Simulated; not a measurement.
The reference is MoSi$_{2}$ (space group I4/mmm, No. 139).

```
MoSi2
1.0
   -1.60086     1.60086     3.90929
    1.60086    -1.60086     3.90929
    1.60086     1.60086    -3.90929
Mo Si
1 2
Direct
  0.00000   0.00000   0.00000
  0.33530   0.33530   0.00000
  0.66470   0.66470   0.00000
```

Cartesian axes are those of the cell as printed.

The values are results of Kohn–Sham DFT with the r2SCAN functional, run with PAW and 500 eV plane waves, no spin-orbit coupling, not measurements.

One change was made to it. Results:

The energy rises by 0.215 eV/atom; the pressure (mean of the normal stresses) goes from zero to 43.6 GPa.

**Question.** What was done to the base?
A. uniaxial strain ε_xx = −1.64 %
B. biaxial strain +0.99 %, plane normal [001]
C. uniaxial strain ε_xx = +2.38 %
D. isotropic strain −4.70 %

**Answer.** D, isotropic strain −4.70 %. For comparison, the energy relative to the base in the other runs: uniaxial strain ε_xx = +2.38 % gives +9.5 meV/atom; biaxial strain +0.99 %, plane normal [001] gives +4.0 meV/atom; uniaxial strain ε_xx = −1.64 % gives +4.8 meV/atom.

The mesh was chosen for an insulator and is coarse for the gapless case. Without a gap, meshes like the base's 14×14×14 leave anisotropic stresses uncertain by several tenths of a GPa, and small strain energies with them. Stability against distortions to lower symmetry was not tested. Competing phases were not computed, and the real material may leave this structure well within this range. All final runs are without spin polarisation.
